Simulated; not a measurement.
Take HfO₂ in the fluorite structure (space group Fm-3m, No. 225; a = 5.044 Å) as the base. Axes: x, y, z lie along the cube axes.

Calculations: plane-wave PAW DFT at the PBEsol level (unnamed code 420 eV), no spin-orbit coupling.

Strains are applied to the cell and any free atomic positions relax; under biaxial strain the out-of-plane vector relaxes too.

One change was made to it. Results:

The band gap decreases by 0.03 eV (3.69 eV → 3.66 eV); the pressure (mean of the normal stresses, compression positive) goes from zero to 4.44 GPa.

Question: Which of these changes matches the shifts?
(A) biaxial strain +2.00 %, plane normal [001], relaxed out of plane
(B) biaxial strain −1.00 %, plane normal [001], relaxed out of plane
(C) biaxial strain −1.50 %, plane normal [001], relaxed out of plane
(D) biaxial strain +2.50 %, plane normal [001], relaxed out of plane
(E) biaxial strain −2.00 %, plane normal [001], relaxed out of plane

Answer: B, biaxial strain −1.00 %, plane normal [001], relaxed out of plane. For comparison, the band gap in the other runs: biaxial strain −2.00 %, plane normal [001], relaxed out of plane gives 3.54 eV; biaxial strain +2.00 %, plane normal [001], relaxed out of plane gives 3.39 eV; biaxial strain −1.50 %, plane normal [001], relaxed out of plane gives 3.62 eV; biaxial strain +2.50 %, plane normal [001], relaxed out of plane gives 3.30 eV.

With Hf present, leaving out spin-orbit coupling can change the band edges. No phonon test of stability was made. This is not the structure that HfO2 has at room temperature and ambient pressure.
